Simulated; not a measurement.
Starting geometry of a relaxation of a model of amorphous Si₂₂O₂₂C₁₁N₁₁H₈, as a machine-learned potential (CHGNet) left it. It is a model cell: composition and starting density were chosen by hand, and all elements were melted together.

```xyz
74
Lattice="9.8447 0.0000 0.0000 0.0000 9.8447 0.0000 0.0000 0.0000 9.8447" Properties=species:S:1:pos:R:3 pbc="T T T"
Si     1.4039     2.0301     5.8405
Si     7.3106     9.1145     2.3425
Si     7.8391     7.4218     0.7837
Si     8.8913     5.7481     2.5658
Si     7.4517     9.1795     9.2008
Si     5.0202     1.6943     0.2590
Si     4.6503     2.7653     8.0601
Si     3.4706     7.6040     9.1152
Si     6.9829     8.7680     6.6701
Si     0.8588     3.1031     3.1321
Si     9.0604     8.0303     4.6697
Si     0.8460     6.4034     9.7629
Si     2.9700     0.9633     4.2127
Si     0.3784     1.9014     0.4657
Si     2.6549     5.4850     4.0087
Si     5.0086     8.7435     4.3405
Si     4.1835     5.6489     6.6112
Si     7.0825     5.9987     5.1015
Si     0.3158     3.9054     7.8736
Si     0.0338     0.0085     7.9241
Si     5.3994     1.4649     5.6408
Si     7.7121     3.7942     5.8960
O      0.2321     0.5280     9.4658
O      4.2980     1.7725     6.8228
O      0.6851     1.0193     6.8860
O      4.7921     9.8325     0.1999
O      8.6454     3.6552     7.2645
O      6.0069     2.1545     8.8234
O      1.4432     3.3963     6.7770
O      3.6637     2.3848     9.3308
O      5.7643     9.2111     2.9555
O      3.4145     9.2210     4.4128
O      0.4210     8.7614     5.4859
O      7.4525     5.9174     3.4474
O      4.4394     1.7538     4.3382
O      1.0234     8.4818     7.9424
O      6.6292     2.4996     5.7859
O      0.5664     3.1395     9.2962
O      0.4255     2.3466     4.5468
O      2.9723     5.2509     5.6105
O      2.1702     4.0620     3.3851
O      3.8286     6.8092     7.6754
O      8.6428     2.0651     1.0904
O      8.3820     9.1068     3.6251
C      4.8078     8.9607     8.9983
C      8.3743     3.1237     1.8360
C      1.4861     1.7676     1.9781
C      4.9251     6.8959     4.3096
C      3.3254     6.5514     0.8490
C      9.2392     3.9521     2.4229
C      1.6501     7.9210     8.9414
C      4.0872     6.3136     3.2940
C      5.4704     2.6229     1.7738
C      4.2539     6.6337     1.9457
C      0.1362     6.6987     3.7599
N      9.2683     6.4922     0.9982
N      0.5060     5.5426     8.2859
N      2.2104     5.8875     0.8352
N      8.2475     9.4544     7.6537
N      7.7847     7.4867     5.7729
N      5.8851     9.6334     5.6457
N      4.8635     4.3856     7.5771
N      2.3499     1.0574     2.5652
N      5.9644     8.7895     8.3127
N      1.3754     6.6035     3.8922
N      5.3926     6.2169     5.4688
H      1.3280     8.5040     5.2297
H      5.0490     3.6371     1.6826
H      5.2502     7.0106     1.6798
H      4.9995     2.1418     2.6236
H      5.5582     4.8129     8.1991
H      8.5115     3.4725     4.7735
H      6.5704     2.7364     1.9423
H      0.5935     6.1659     7.4815
```

The numbers are results of PBE, scalar-relativistic without spin-orbit coupling (plane waves to 420 eV, PAW), not measurements. Sampling: the zone centre alone; Fermi-Dirac width 0.02 eV; collinear spin, started from a total moment of 1 μB (at the end a net moment of 1.0 μB, with unpaired spins of both signs, a broken-symmetry state; no other order was tried). The cell may change its volume and shape.

Cut-offs for bonds: Si-Si 2.60 Å, Si-O 1.92 Å, Si-C 2.19 Å, Si-N 2.08 Å, Si-H 1.70 Å, O-O 1.58 Å, O-C 1.58 Å, O-N 1.64 Å, O-H 1.20 Å, C-C 1.78 Å, C-N 1.66 Å, C-H 1.32 Å, N-N 1.70 Å, N-H 1.26 Å, H-H 0.90 Å. Two cations that share two anions don't count as bonded, nor two that share one unless they lie closer than Si-Si 2.38 Å, Si-C 2.00 Å, C-C 1.63 Å.

Task: What does the relaxation do?

Result: The energy falls by 48 meV/atom in 22 steps, and the largest force component goes from 2.17 to 0.019 eV/Å. Self-consistency was reached. The volume changes by +0.5 %, to 959.2 Å³ (the energy change holds a step of up to some meV/atom where a fresh plane-wave basis is taken at the new cell). Stress components of up to 0.0 GPa stay. Mean coordination at one set of cut-offs (all bonded neighbours count, so Si-Si and Si-C bonds too): Si 3.86 to 3.95, O 2.00 to 2.00, C 3.00 to 3.00, N 2.73 to 2.73, H 1.00 to 1.00. A later run seeded with moments kept them.

Task: How do the atoms move (Å, apart from the cell's own change and a common shift)?

Result: 
```json
[
 {"atom": "H70", "dx": "1.22", "dy": "-0.34", "dz": "-0.21"},
 {"atom": "H68", "dx": "-0.09", "dy": "-0.68", "dz": "0.58"},
 {"atom": "H69", "dx": "-0.50", "dy": "0.70", "dz": "0.07"},
 {"atom": "H73", "dx": "-0.18", "dy": "0.40", "dz": "-0.74"},
 {"atom": "Si3", "dx": "-0.36", "dy": "-0.52", "dz": "-0.33"},
 {"atom": "O44", "dx": "0.03", "dy": "-0.26", "dz": "-0.54"},
 {"atom": "H72", "dx": "0.33", "dy": "0.46", "dz": "0.09"},
 {"atom": "Si2", "dx": "-0.14", "dy": "-0.43", "dz": "-0.30"},
 {"atom": "N65", "dx": "-0.08", "dy": "-0.04", "dz": "0.53"},
 {"atom": "C54", "dx": "-0.32", "dy": "0.41", "dz": "0.12"},
 {"atom": "O33", "dx": "-0.16", "dy": "0.25", "dz": "-0.37"},
 {"atom": "H71", "dx": "-0.27", "dy": "0.11", "dz": "0.36"},
 {"atom": "N58", "dx": "-0.30", "dy": "0.20", "dz": "0.28"},
 {"atom": "C49", "dx": "-0.29", "dy": "0.25", "dz": "0.19"},
 {"atom": "O43", "dx": "0.21", "dy": "-0.20", "dz": "0.21"},
 {"atom": "H74", "dx": "0.24", "dy": "-0.25", "dz": "0.04"},
 {"atom": "N63", "dx": "0.26", "dy": "0.14", "dz": "-0.16"},
 {"atom": "C53", "dx": "0.22", "dy": "-0.20", "dz": "-0.08"},
 {"atom": "C46", "dx": "0.25", "dy": "-0.05", "dz": "-0.16"},
 {"atom": "Si13", "dx": "0.19", "dy": "0.21", "dz": "-0.09"},
 {"atom": "N56", "dx": "-0.25", "dy": "-0.15", "dz": "0.02"},
 {"atom": "O32", "dx": "0.12", "dy": "0.26", "dz": "-0.02"},
 {"atom": "Si14", "dx": "0.15", "dy": "-0.24", "dz": "-0.06"},
 {"atom": "C52", "dx": "-0.11", "dy": "0.23", "dz": "0.13"},
 {"atom": "O35", "dx": "0.24", "dy": "0.10", "dz": "-0.11"},
 {"atom": "H67", "dx": "-0.25", "dy": "-0.04", "dz": "-0.09"},
 {"atom": "Si11", "dx": "-0.10", "dy": "0.06", "dz": "-0.24"},
 {"atom": "O36", "dx": "-0.08", "dy": "-0.16", "dz": "-0.19"},
 {"atom": "N60", "dx": "-0.13", "dy": "0.18", "dz": "-0.13"},
 {"atom": "O37", "dx": "0.13", "dy": "0.19", "dz": "-0.10"},
 {"atom": "O24", "dx": "0.03", "dy": "0.23", "dz": "-0.08"},
 {"atom": "O38", "dx": "0.00", "dy": "-0.24", "dz": "-0.06"},
 {"atom": "O25", "dx": "0.21", "dy": "-0.11", "dz": "-0.02"},
 {"atom": "C48", "dx": "-0.10", "dy": "0.19", "dz": "0.09"},
 {"atom": "O40", "dx": "0.02", "dy": "-0.12", "dz": "0.20"},
 {"atom": "C51", "dx": "-0.20", "dy": "-0.10", "dz": "-0.02"},
 {"atom": "O23", "dx": "0.05", "dy": "-0.22", "dz": "-0.04"},
 {"atom": "Si15", "dx": "-0.05", "dy": "-0.01", "dz": "0.21"},
 {"atom": "Si20", "dx": "0.08", "dy": "-0.16", "dz": "-0.12"},
 {"atom": "Si21", "dx": "0.13", "dy": "0.16", "dz": "-0.05"},
 {"atom": "N57", "dx": "0.06", "dy": "-0.18", "dz": "0.07"},
 {"atom": "N61", "dx": "0.09", "dy": "0.18", "dz": "-0.01"},
 {"atom": "O41", "dx": "-0.03", "dy": "-0.01", "dz": "0.19"},
 {"atom": "O29", "dx": "-0.11", "dy": "-0.09", "dz": "-0.13"},
 {"atom": "Si8", "dx": "-0.18", "dy": "0.03", "dz": "-0.01"},
 {"atom": "Si22", "dx": "0.09", "dy": "0.14", "dz": "0.08"},
 {"atom": "O26", "dx": "-0.18", "dy": "0.01", "dz": "-0.05"},
 {"atom": "Si4", "dx": "0.09", "dy": "-0.13", "dz": "0.10"},
 {"atom": "O39", "dx": "-0.07", "dy": "-0.16", "dz": "-0.05"},
 {"atom": "N62", "dx": "0.04", "dy": "0.07", "dz": "0.16"},
 {"atom": "Si12", "dx": "-0.16", "dy": "-0.06", "dz": "0.05"},
 {"atom": "O31", "dx": "0.09", "dy": "0.11", "dz": "-0.10"},
 {"atom": "Si5", "dx": "0.04", "dy": "-0.12", "dz": "0.12"},
 {"atom": "Si18", "dx": "-0.05", "dy": "0.08", "dz": "0.15"},
 {"atom": "C47", "dx": "0.15", "dy": "0.08", "dz": "-0.03"},
 {"atom": "Si16", "dx": "0.07", "dy": "0.15", "dz": "0.00"},
 {"atom": "Si9", "dx": "-0.03", "dy": "0.14", "dz": "0.03"},
 {"atom": "O27", "dx": "-0.07", "dy": "-0.01", "dz": "0.13"},
 {"atom": "O34", "dx": "0.07", "dy": "-0.03", "dz": "0.13"},
 {"atom": "O28", "dx": "-0.01", "dy": "-0.09", "dz": "-0.11"},
 {"atom": "Si1", "dx": "0.02", "dy": "-0.07", "dz": "-0.12"},
 {"atom": "C55", "dx": "0.02", "dy": "-0.09", "dz": "0.10"},
 {"atom": "Si19", "dx": "-0.02", "dy": "-0.11", "dz": "0.02"},
 {"atom": "O42", "dx": "-0.05", "dy": "-0.05", "dz": "0.10"},
 {"atom": "O30", "dx": "0.03", "dy": "0.03", "dz": "0.11"},
 {"atom": "Si17", "dx": "0.04", "dy": "-0.03", "dz": "0.10"},
 {"atom": "Si6", "dx": "-0.03", "dy": "-0.08", "dz": "-0.04"},
 {"atom": "Si7", "dx": "0.04", "dy": "0.08", "dz": "0.02"},
 {"atom": "N59", "dx": "0.00", "dy": "0.08", "dz": "0.04"},
 {"atom": "C50", "dx": "0.06", "dy": "-0.05", "dz": "0.02"},
 {"atom": "C45", "dx": "-0.06", "dy": "-0.04", "dz": "0.03"},
 {"atom": "N66", "dx": "-0.06", "dy": "0.05", "dz": "0.01"},
 {"atom": "N64", "dx": "-0.02", "dy": "-0.02", "dz": "0.07"},
 {"atom": "Si10", "dx": "0.02", "dy": "-0.01", "dz": "0.05"}
]
```
